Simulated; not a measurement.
The parent structure is ZnS in the zinc blende structure (space group F-43m, No. 216; a = 5.443 Å). Axes: x, y, z lie along the cube axes.

Method: PBE (plane waves to 420 eV, PAW, spin-orbit coupling left out), earlier PAW set.

Strains are applied to the cell and any free atomic positions relax; under biaxial strain the out-of-plane vector relaxes too; under stress the whole cell relaxes.

One change was made to it. Results:

```json
[
 {"quantity": "gap character", "base": "direct at Γ", "after": "direct at Γ"},
 {"quantity": "band gap", "base": "2.01 eV", "after": "2.02 eV"},
 {"quantity": "volume per atom", "base": "20.16 Å³", "after": "19.94 Å³"}
]
```

Task: Which of these changes matches the shifts?
A. isotropic strain +1.88 %
B. biaxial strain −1.25 %, plane normal [001], relaxed out of plane
C. uniaxial stress, 1 GPa compression along z
D. uniaxial strain ε_xx = −0.38 %

Result: B, biaxial strain −1.25 %, plane normal [001], relaxed out of plane. For comparison, the volume per atom in the other runs: isotropic strain +1.88 % gives 21.32 Å³; uniaxial strain ε_xx = −0.38 % gives 20.09 Å³; uniaxial stress, 1 GPa compression along z gives 20.06 Å³.

Beyond what the load breaks, stability against distortions was not tested. k-point labels follow each cell's own Brillouin zone.

The program is a quantum-chemistry and plane-wave code.
